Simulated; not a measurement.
**A computed series for TiN: response to strain**

Base system: TiN in the rock salt structure (space group Fm-3m, No. 225; a = 4.2045 Å; relaxed with 0.1 eV smearing). Axes: x, y, z lie along the cube axes.

Strains are applied to the cell and any free atomic positions relax; under biaxial strain the out-of-plane vector relaxes too; under stress the whole cell relaxes.

Method: PBEsol, PAW, cutoff 420 eV, no spin-orbit coupling.

Notes on the quantities. energy relative to the base: free energy F; pressure: mean of the normal stresses, compression positive.

| variant | shortest interatomic distance | energy relative to the base | pressure |
|---|---|---|---|
| base | 2.102 Å | 0 meV/atom | 0.0 GPa |
| biaxial strain +0.93 %, plane normal [001], relaxed out of plane | 2.094 Å | +3.5 meV/atom | -4.2 GPa |
| biaxial strain +1.87 %, plane normal [001], relaxed out of plane | 2.087 Å | +14 meV/atom | -7.9 GPa |
| biaxial strain +3.32 %, plane normal [110], relaxed out of plane | 2.118 Å | +37 meV/atom | -12.2 GPa |
| isotropic strain +0.46 % | 2.112 Å | +1.6 meV/atom | -4.0 GPa |
| isotropic strain +2.94 % | 2.164 Å | +61 meV/atom | -21.6 GPa |
| uniaxial strain ε_zz = −0.97 % | 2.082 Å | +1.8 meV/atom | 3.0 GPa |
| tensor shear ε_xz = −1.38 % | 2.102 Å | +3.8 meV/atom | 0.1 GPa |
| uniaxial stress, 2 GPa compression along x | 2.095 Å | +0.2 meV/atom | – |
| uniaxial stress, 2 GPa tension along x | 2.101 Å | +0.2 meV/atom | – |

A biaxial case was relaxed in a doubled cell and then solved in the primitive one. Beyond what the load breaks, stability against distortions was not tested. The base started in Pnma and relaxed to Fm-3m at this level. The final runs are not spin-polarised. An odd electron count without spin: TiN.
